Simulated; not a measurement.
Subject: the energy of the reaction as written. Reaction: 1/8 cell B + 7/8 cell C → cell A. Negative: the products are lower in energy.

Cell A: a layer of C (graphite, P6₃/mmc), 9 atoms, hexagonal cell of 4.93 Å (21.0 Å²), symmetry Cmm2 within 0.02 Å, 1.5 Å thick under 16 Å of vacuum, in-plane vectors held at the crystal's; planes from bottom to top: C8 | N, its two faces unlike (dipole correction applied); added, foreign or displaced atoms, above the top plane: N bound to 2 C at 1.47 Å; spin state with PBE: net moment 0.8 μB a cell, k-point mesh 7×7×1.
```
CELL_PARAMETERS angstrom
      4.92998     0.00000     0.00000
     -2.46499     4.26949     0.00000
      0.00000     0.00000    17.09333
ATOMIC_POSITIONS crystal
  C  0.99140 0.99570 0.47551
  C  0.34193 0.17097 0.47551
  C  0.99895 0.49948 0.46392
  C  0.33438 0.66719 0.46392
  C  0.50471 0.99845 0.46191
  C  0.82862 0.16821 0.46191
  C  0.50471 0.50626 0.46191
  C  0.82862 0.66041 0.46191
  N  0.16667 0.08333 0.54964
```

Cell B: a layer of C (graphite, P6₃/mmc), 51 atoms, hexagonal cell of 12.32 Å (131.6 Å²), symmetry Cmm2 within 0.02 Å, 1.8 Å thick under 15 Å of vacuum, in-plane vectors held at the crystal's; planes from bottom to top: C50 | N, its two faces unlike (dipole correction applied); added, foreign or displaced atoms, above the top plane: N bound to 2 C at 1.46 Å; spin state with PBE: net moment 0.9 μB a cell, k-point mesh 2×2×1.
```yaml
crystal:
  lattice:
    - [12.32495, 0.00000, 0.00000]
    - [-6.16248, 10.67372, 0.00000]
    - [0.00000, 0.00000, 17.09333]
  atoms:
    - { symbol: C, position: [0.99936, 0.99969, 0.46345] }
    - { symbol: C, position: [0.13246, 0.06617, 0.46797] }
    - { symbol: C, position: [0.99974, 0.19979, 0.46764] }
    - { symbol: C, position: [0.13285, 0.26568, 0.47445] }
    - { symbol: C, position: [0.00001, 0.40008, 0.46587] }
    - { symbol: C, position: [0.13328, 0.46688, 0.46764] }
    - { symbol: C, position: [0.00008, 0.60016, 0.46305] }
    - { symbol: C, position: [0.13329, 0.66691, 0.46238] }
    - { symbol: C, position: [0.99995, 0.80002, 0.46172] }
    - { symbol: C, position: [0.13354, 0.86707, 0.46277] }
    - { symbol: C, position: [0.19976, 0.99953, 0.46669] }
    - { symbol: C, position: [0.33372, 0.06617, 0.46797] }
    - { symbol: C, position: [0.19617, 0.19741, 0.47673] }
    - { symbol: C, position: [0.33033, 0.26066, 0.49437] }
    - { symbol: C, position: [0.20049, 0.40098, 0.47445] }
    - { symbol: C, position: [0.33208, 0.46925, 0.47673] }
    - { symbol: C, position: [0.19991, 0.60011, 0.46426] }
    - { symbol: C, position: [0.33300, 0.66697, 0.46345] }
    - { symbol: C, position: [0.20007, 0.80002, 0.46172] }
    - { symbol: C, position: [0.33335, 0.86656, 0.46142] }
    - { symbol: C, position: [0.40033, 0.99969, 0.46345] }
    - { symbol: C, position: [0.53342, 0.06655, 0.46426] }
    - { symbol: C, position: [0.40125, 0.19741, 0.47673] }
    - { symbol: C, position: [0.53284, 0.26568, 0.47445] }
    - { symbol: C, position: [0.40300, 0.40601, 0.49436] }
    - { symbol: C, position: [0.53717, 0.46925, 0.47673] }
    - { symbol: C, position: [0.39962, 0.60049, 0.46797] }
    - { symbol: C, position: [0.53357, 0.66714, 0.46669] }
    - { symbol: C, position: [0.39999, 0.80011, 0.46142] }
    - { symbol: C, position: [0.53326, 0.86665, 0.46172] }
    - { symbol: C, position: [0.60004, 0.99976, 0.46238] }
    - { symbol: C, position: [0.73325, 0.06651, 0.46305] }
    - { symbol: C, position: [0.60005, 0.19979, 0.46764] }
    - { symbol: C, position: [0.73332, 0.26658, 0.46587] }
    - { symbol: C, position: [0.60049, 0.40098, 0.47445] }
    - { symbol: C, position: [0.73359, 0.46688, 0.46764] }
    - { symbol: C, position: [0.60088, 0.60049, 0.46797] }
    - { symbol: C, position: [0.73397, 0.66697, 0.46345] }
    - { symbol: C, position: [0.59980, 0.79960, 0.46277] }
    - { symbol: C, position: [0.73339, 0.86665, 0.46172] }
    - { symbol: C, position: [0.79972, 0.99976, 0.46238] }
    - { symbol: C, position: [0.93313, 0.06655, 0.46426] }
    - { symbol: C, position: [0.79997, 0.19994, 0.46438] }
    - { symbol: C, position: [0.93326, 0.26658, 0.46587] }
    - { symbol: C, position: [0.80007, 0.40008, 0.46587] }
    - { symbol: C, position: [0.93336, 0.46673, 0.46438] }
    - { symbol: C, position: [0.80020, 0.60011, 0.46426] }
    - { symbol: C, position: [0.93361, 0.66691, 0.46238] }
    - { symbol: C, position: [0.80012, 0.80011, 0.46141] }
    - { symbol: C, position: [0.93321, 0.86656, 0.46141] }
    - { symbol: N, position: [0.36667, 0.33333, 0.56683] }
```

Cell C: a layer of C (graphite, P6₃/mmc), 3 atoms, hexagonal cell of 2.46 Å (5.3 Å²), symmetry Cmm2 within 0.02 Å, 1.3 Å thick under 16 Å of vacuum, in-plane vectors held at the crystal's; planes from bottom to top: C2 | N, its two faces unlike (dipole correction applied); added, foreign or displaced atoms, above the top plane: N bound to 2 C at 1.47 Å; spin state with PBE: no moments, k-point mesh 14×14×1.
```xyz
3
Lattice="2.4650 0.0000 0.0000 -1.2325 2.1347 0.0000 0.0000 0.0000 17.0933" Properties=species:S:1:pos:R:3 pbc="T T T"
C      0.0098     0.0056     7.9339
C      1.2227     0.7059     7.9339
N      0.6162     0.3558     9.2256
```

All numbers come from an electronic-structure code, plane waves with PAW, the program's default PAW set, cutoff 420 eV, 500 eV for r2SCAN. The structures are at rest with PBE+D3(BJ), within the held lattices; other levels are single points on them. Neutral cells; Fermi-Dirac smearing of at most 0.05 eV in the solids, energies taken to zero width. The lattices are those relaxed with PBE+D3(BJ), so at other levels the solids can be strained, which adds to the spread. Larger cells are relaxed from a start prepared with the learned potential CHGNet till forces fall under 0.03 eV/Å, which some starts already meet. A dispersion term (D3(BJ), or D4 for r2SCAN) was computed beside these levels and is taken off wherever the name lacks it. No zero-point or thermal terms. The structures are the rest points that the relaxations reached, not proven lowest. Spin states are those reached from the starting moments, not proven ground states. Values are for these cell sizes. The cells' k-point meshes differ in density, so the last digit is unsettled. Cell A has symmetry Cmm2 within 0.02 Å and got no random move, so less symmetric positions, which may lie lower, weren't tried. Cell B has symmetry Cmm2 within 0.02 Å and got no random move, so less symmetric positions, which may lie lower, weren't tried. Cell C has symmetry Cmm2 within 0.02 Å and got no random move, so less symmetric positions, which may lie lower, weren't tried.

Problem. Estimate the value that r2SCAN+D4 returns for this input.

Solution. -0.07 eV, for 1/8 cell B + 7/8 cell C → cell A.

Problem. How does the value move with the functional?

Solution. 
| Functional | value (eV) | less r2SCAN+D4 |
|---|---|---|
| PBE | -0.02 | 0.05 |
| PBE+D3(BJ) | 0.00 | 0.07 |
| r2SCAN | -0.08 | -0.01 |

The levels shown span only 0.08 eV, too little to tell them apart.
